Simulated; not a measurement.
The starting structures come from a database of crystals and need not be the phases stable at ambient conditions.

**Evanescent states of LiBi(PdO2)2 (P4/nmm, not sure to be the ambient phase, 16 atoms a cell, 13.6 Å³ an atom, -6 GPa at this level) along the normal of (001)**

Calculation: r2SCAN (plane waves, PAW).

No gap correction and no spin-orbit coupling.

Energies count from the valence-band top; κ is the least over a 4×4 mesh across the current.

```
E (eV)  κ (1/Å)  where
------  -------  -----
0.03      0.064      Γ
0.07      0.110      Γ
0.12      0.141      Γ
0.17        [?]      Γ
0.23        [?]      Γ
0.28        [?]      Γ
0.33        [?]  off Γ
0.38        [?]  off Γ
0.42        [?]  off Γ
0.47        [?]  off Γ
0.53      0.138  off Γ
0.57      0.112  off Γ
0.62      0.074  off Γ
```

Problem. Fill in the missing entries.

Solution. 
- 0.17, κ (1/Å): 0.166
- 0.23, κ (1/Å): 0.187
- 0.28, κ (1/Å): 0.206
- 0.33, κ (1/Å): 0.205
- 0.38, κ (1/Å): 0.192
- 0.42, κ (1/Å): 0.177
- 0.47, κ (1/Å): 0.159
